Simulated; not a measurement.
Smallest direct gap on the k points sampled of CsCl-type CsCl at several levels of theory

No measured value is used here.

| level (code) | value (eV) |
|---|---|
| LDA+SOC | 4.79 |
| PBE+SOC | 5.22 |
| r²SCAN+SOC | 5.84 |
| G0W0@PBE | 7.86 ± 0.005 |

Computed values are for a static lattice. Levels without +SOC have no spin–orbit coupling; where heavier elements are present it shifts gaps, mostly down, and can invert bands.  A ± on a computed value is a rough bar: the spread of its extrapolation, a floor set from checks against published values, or a statistical error. Values are at the measured cell. Cutoffs differ between the levels. The program's density-functional and Hartree–Fock values are scalar-relativistic unless marked +SOC, with PAW data made under PBE.

The program is a first-principles code.
